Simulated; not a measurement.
## monolayer 1H WS2: the defect S vacancy + S vacancy (second shell)

The numbers are results of PBE, PAW (plane waves to 420 eV), not measurements. Details: 48-site cell; 3×3×1 Γ-centred k-points; start: the S site; S 3.19 Å away; no spin–orbit coupling; not converged in cell size; relaxed from one start, so a lower configuration may exist.

Neighbours after relaxation, in Å: of the emptied site: W 2.42, W 2.42, W 2.51; of the emptied site: W 2.42, W 2.42, W 2.51.

Formation energies E_f are those of the neutral cell. Chemical conditions: S-rich (Δμ(S) = 0.00 eV; only phases computed here count, gases as isolated molecules at 0 K); W-rich (Δμ(S) = -1.26 eV; only phases computed here count, gases as isolated molecules at 0 K). Reference phases: S: S8 molecule in a box.

The name describes the start; the neighbours show where the atoms ended.

| charge | moment (μB) | point group | largest move off a lattice site (Å) | E_f, S-rich (eV) | E_f, W-rich (eV) |
|---|---|---|---|---|---|
| 0 | not spin-polarised | Cs | 0.24 | 5.73 | 3.21 |

Point groups are those of the whole cell at tolerances of 0.03 and 0.1 Å ("near" where only the looser one holds); none is given for unsettled states.

All states together cost very roughly 24 core-minutes.
